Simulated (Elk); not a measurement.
Several settings converged on TiAl (P4mm, 2 atoms in the cell)

```
TiAl
1.0
    3.16316     0.00000     0.00000
    0.00000     3.16316     0.00000
    0.00000     0.00000     3.16316
Ti Al
1 1
Cartesian
  0.00000   0.00000   0.05000
  1.58158   1.58158   1.58158
```

Base method: Elk with PBEsol, all-electron FP-LAPW, Elk's shipped species files, LAPW+lo basis.

Base settings: xctype = 22; rgkmax = 7.5; stype = 3; swidth = 0.00367493 Ha; ngridk = 5 5 5; gmaxvr = 16 1/bohr; nxoapwlo = 1.

**The k-point mesh**

The second cell is the first with its lattice scaled by 0.98.

Only quantities that move along the ladder and can be compared are tabulated.

| ngridk | free energy less the last step's (meV/atom) | energy of the compressed cell less the first (meV/atom) |
|---|---|---|
| 2 2 2 | -281.37 | 25.31 |
| 3 3 3 | -4.05 | 23.60 |
| 4 4 4 | -2.59 | 27.58 |
| 5 5 5 | -1.79 | 19.98 |
| 7 7 7 | -0.71 | 19.71 |
| 9 9 9 | -0.84 | 20.49 |
| 10 10 10 | -0.64 | 20.05 |
| 12 12 12 | 0.00 | 20.28 |

Coarsest ngridk that holds the free energy within 5 meV/atom of the last step, with all finer ones: 3 3 3; the step before is off by 280 meV/atom.

Coarsest ngridk that holds the energy of the compressed cell less the first within 2 meV/atom of the last step, with all finer ones: 5 5 5; the step before is off by 7.3 meV/atom.

The energy difference between the two cells stays within 1 meV/atom of the last step's from 5 5 5 on, the total only from 7 7 7 on. Errors common to both cells cancel in the difference, but not on every mesh: at 4 4 4 the difference is off by 7.3 meV/atom, the total by only 2.59.

**The k-point mesh at a smearing width of 0.05 eV**

In this ladder: swidth = 0.00183747 Ha.

The second cell is the first with its lattice scaled by 0.98.

Only quantities that move along the ladder and can be compared are tabulated.

```tsv
ngridk	free energy less the last step's (meV/atom)	energy of the compressed cell less the first (meV/atom)
4 4 4	-4.38	28.06
5 5 5	-2.05	18.98
7 7 7	-5.15	18.34
8 8 8	0.99	19.19
9 9 9	-1.30	19.62
11 11 11	0.00	18.46
```

Coarsest ngridk that holds the energy of the compressed cell less the first within 2 meV/atom: not settled: the last two steps still differ by 1.2 meV/atom, over half the tolerance, so the ladder does not show it.

Coarsest ngridk that holds the free energy within 0.5 meV/atom: not settled: the last two steps still differ by 1.3 meV/atom, over half the tolerance, so the ladder does not show it.

**The width of Gaussian smearing**

In this ladder: stype = 0; ngridk = 8 8 8.

Narrow widths need finer meshes than wide ones, so the last steps can hold mesh noise.

Only quantities that move along the ladder and can be compared are tabulated; pressure and forces are left out, as mesh noise rules them at narrow widths.

```tsv
swidth	total energy (no entropy term) less the last step's (meV/atom)
0.0367493 Ha	221.33
0.0183747 Ha	57.53
0.0110248 Ha	19.25
0.00734986 Ha	7.00
0.00367493 Ha	0.00
```

Widest swidth that holds the total energy (no entropy term) within 5 meV/atom: not settled: the last two steps still differ by 7.0 meV/atom, over half the tolerance, so the ladder does not show it.

On the base run: the starting cell comes from a database of computed structures (which also holds hypothetical and non-ambient phases and stackings), without a prior relaxation at this level. Its lattice was rescaled by up to half a per cent. One atom was moved a little off its site on purpose. The cell is thus a slightly distorted CsCl-type one, not the tetragonal L1₀ phase that TiAl takes at ambient conditions. Spin polarisation is off. Values depend on the basis (sphere radii, cutoffs, local orbitals), which need not be converged. Without a gap this mesh is coarse (it stands for a supercell whose shortest vector is 16 Å).

Left out of this page: 2 runs of the series outside the window shown, repeating another row's setting, or not comparable.
